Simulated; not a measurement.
GaSb, response to strain

Take GaSb in the zinc blende structure (space group F-43m, No. 216; a = 6.111 Å) as the base.

Strains are applied to the cell and any free atomic positions relax.

Calculations: DFT with PBEsol, PAW potentials and a 420 eV plane-wave cutoff, spin-orbit coupling left out.

Computed cases, in order: isotropic strain −1.61 %; isotropic strain −1.59 %; the unstrained base; isotropic strain +1.16 %.

Question: Between which two neighbouring cases does the band gap open or close, if a gap of a few meV counts as closed?

Answer: Between isotropic strain −1.59 % (0.35 eV) and the unstrained base (0.001 eV, closed in practice). The whole series: isotropic strain −1.61 %: 0.35 eV; isotropic strain −1.59 %: 0.35 eV; the unstrained base: zero; isotropic strain +1.16 %: zero.

Spin-orbit coupling, missing from the scalar runs, can matter with Sb. Whether these cells are dynamically stable was not tested. The final runs are not spin-polarised. The closed gap at zero strain is an error of PBEsol, which underestimates gaps: real GaSb is a semiconductor with a clear gap, so the strain at which the gap closes here is not that of the real material.
